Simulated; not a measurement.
Ta, response to strain

The parent structure is Ta in the bcc (W type) structure (space group Im-3m, No. 229; relaxed with 0.1 eV smearing).

```
Ta
1.0
   -1.64115     1.64115     1.64115
    1.64115    -1.64115     1.64115
    1.64115     1.64115    -1.64115
Ta
1
Direct
  0.00000   0.00000   0.00000
```

Cartesian axes are those of the cell as printed.

Strains are applied to the cell and any free atomic positions relax; under biaxial strain the out-of-plane vector relaxes too.

All numbers come from PBEsol, PAW, 420 eV (no SOC).

Notes on the quantities. energy relative to the base: free energy F.

| case | shortest interatomic distance | space group | energy relative to the base |
|---|---|---|---|
| base | 284.3 pm | Im-3m (No. 229) | 0 meV/atom |
| biaxial strain +3.63 %, plane normal [110], relaxed out of plane | ? | Fmmm (No. 69) | +36 meV/atom |
| isotropic strain −5.09 % | 269.8 pm | Im-3m (No. 229) | +0.307 eV/atom |
| isotropic strain −1.83 % | 279.1 pm | Im-3m (No. 229) | +36 meV/atom |
| uniaxial strain ε_zz = +4.11 % | ? | I4/mmm (No. 139) | +24 meV/atom |
| tensor shear ε_xy = +0.81 % | ? | Fmmm (No. 69) | +1.1 meV/atom |

**Question.** Some entries are withheld; estimate them.

**Answer.** 
- biaxial strain +3.63 %, plane normal [110], relaxed out of plane, shortest interatomic distance: 280.1 pm
- uniaxial strain ε_zz = +4.11 %, shortest interatomic distance: 288.2 pm
- tensor shear ε_xy = +0.81 %, shortest interatomic distance: 282.7 pm

Whether these cells are dynamically stable was not tested. All final runs are without spin polarisation.
